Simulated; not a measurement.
The reference is CdS in the zinc blende structure (space group F-43m, No. 216; a = 5.8243 Å). Axes: x, y, z lie along the cube axes.

Level of theory: PBEsol/PAW, without spin-orbit coupling.

One thing is altered: uniaxial strain ε_yy = +2.57 %, all other strain components held at zero, atoms relaxed at fixed cell.

Question: Predict the stress tensor and what it implies for the stiffness.

Answer: Stress of the strained cell less that of the base (GPa, compression positive):
```
  -1.30    0.00    0.00
   0.00   -1.86    0.00
   0.00    0.00   -1.30
```

Then −Δσ_ii/ε with ε = 0.0257 gives secant stiffness values (nonlinear terms included at this strain): C22 ≈ 73 GPa, C12 ≈ 51 GPa and C23 ≈ 51 GPa.

No phonon test of stability was made.
